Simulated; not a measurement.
```xyz
12
Lattice="2.7488 0.0000 0.0000 -1.3744 2.3806 0.0000 0.0000 0.0000 26.7565" Properties=species:S:1:pos:R:3 pbc="T T T"
Ir     0.0000     0.0000     0.0000
Ir     0.0000     1.5870     2.2214
Ir     0.0000     0.0000     4.4657
Ir     0.0000     1.5870     6.6891
Ir     0.0000     0.0000     8.9126
Ir     0.0000     1.5870    11.1569
Ir     0.0000     0.0000    13.3783
Ir     0.0000     3.1741    15.5996
Ir     0.0000     0.0000    17.8440
Ir     0.0000     3.1741    20.0674
Ir     0.0000     0.0000    22.2909
Ir     0.0000     3.1741    24.5352
```

The numbers are results of PBE (plane waves to 420 eV, PAW), not measurements. No spin–orbit coupling. Its k-point mesh 27×27×4, Fermi–Dirac width 0.1 eV.

This stack holds a planar fault. Which, and at what energy?

2 × I1 fault in 2H of Ir (in a parent form that need not be the stable one), layers chhhhhchhhhh; about -170 mJ/m² each.
